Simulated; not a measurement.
Amorphous Ga24O36, 60 atoms at 4.73 g/cm³, one PBE-relaxed geometry, zone centre. Methods: PBE, scalar-relativistic without spin-orbit coupling; r2SCAN, scalar-relativistic without spin-orbit coupling; HSE06, scalar-relativistic without spin-orbit coupling. Plane waves to 420 eV (r2SCAN 500 eV); exact exchange is cut at the cell's faces. At PBE the levels at the filled edge of the gap are localised (band-tail or defect states), and the nearest spread-out levels lie 2.1 eV apart at the zone centre. All rungs ran without spin polarisation.

The cell was made by melting and quenching with the CHGNet potential and then relaxed with DFT. O atoms were pushed apart under 1.9 Å during the dynamics, to hinder bonds among them. The hot cell started wider than the set density and was brought back towards it in steps. It is the lowest in DFT energy of 8 quenches. It is a model cell: composition and starting density were chosen by hand, and all elements were melted together. No dispersion term was used. Its density started from a set value of 4.60 and ended at 4.73 g/cm³. The simulated quench (nominally 88 K/ps over its main leg) is rapid and tends to freeze in more defects than a deposited or slowly cooled glass has. Values belong to this one cell and scatter from quench to quench. Volume and shape were free in the relaxation.

The relaxation ran on the zone centre alone. At PBE the level gap is 1.70 eV on a 2×2×2 Γ-centred mesh, and the spacing at the zone centre alone 1.71 eV.

**Question.** What zone-centre spacing does r2SCAN give, roughly?

**Answer.** 2.24 eV (+0.53 eV against PBE).

**Question.** What zone-centre spacing does HSE06 give, roughly?

**Answer.** 3.40 eV (+1.69 eV against PBE).

The highest filled and the lowest empty state spread over these numbers of atoms (participation numbers): PBE: 2.8 and 56.3; r2SCAN: 2.8 and 56.1; HSE06: 2.8 and 56.3.
